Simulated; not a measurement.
# Response to strain in TlBr

Take TlBr in the CsCl type structure (space group Pm-3m, No. 221; a = 3.915 Å) as the base. Axes: x, y, z lie along the cube axes.

Strains are applied to the cell and any free atomic positions relax; under biaxial strain the out-of-plane vector relaxes too.

Level of theory: plane-wave PAW DFT at the PBEsol level (unnamed code 420 eV), no spin-orbit coupling.

Candidates:
(a) biaxial strain −0.50 %, plane normal [001], relaxed out of plane
(b) biaxial strain −1.00 %, plane normal [001], relaxed out of plane
(c) biaxial strain −2.50 %, plane normal [001], relaxed out of plane
(d) biaxial strain −3.00 %, plane normal [001], relaxed out of plane
(e) biaxial strain +1.00 %, plane normal [001], relaxed out of plane

Notes on the quantities. in-plane stress: mean in-plane stress (compression positive).

Order them by in-plane stress, highest first.

(d) biaxial strain −3.00 %, plane normal [001], relaxed out of plane (+1.4 GPa), (c) biaxial strain −2.50 %, plane normal [001], relaxed out of plane (+1.2 GPa), (b) biaxial strain −1.00 %, plane normal [001], relaxed out of plane (+0.5 GPa), (a) biaxial strain −0.50 %, plane normal [001], relaxed out of plane (+0.2 GPa), (e) biaxial strain +1.00 %, plane normal [001], relaxed out of plane (-0.5 GPa)

Whether these cells are dynamically stable was not tested.
